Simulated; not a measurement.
**W vacancy + Ag on the W site in bcc W**

Method: PBE, PAW (plane waves to 420 eV). Details: 54-site cell; 4×4×4 shifted k-points; start: the W site; W 2.76 Å away; no spin–orbit coupling; energies good to tenths of an eV; the relaxation kept the symmetry of the starting site; relaxed from one start, so a lower configuration may exist.

Neighbours after relaxation, in Å: of the emptied site: Ag 2.43; of the Ag atom: W 2.73, W 2.73, W 2.73.

Formation energies E_f are those of the neutral cell. Chemical conditions: host crystal and elements as references (Δμ(W) = 0.00 eV, Δμ(Ag) = 0.00 eV; Ag taken from its element, since no compound that bounds it was computed at this level; only phases computed here count, gases as isolated molecules at 0 K). Reference phases: Ag: fcc Ag, W: bcc W.

The name describes the start; the neighbours show where the atoms ended.

| charge | moment (μB) | point group | largest move off a lattice site (Å) | E_f, host crystal and elements as references (eV) |
|---|---|---|---|---|
| 0 | not spin-polarised | C3v | 0.32 | 4.93 |

Point groups are those of the whole cell at tolerances of 0.03 and 0.1 Å ("near" where only the looser one holds); none is given for unsettled states.

All states together cost about 80 core-minutes (a rough figure).
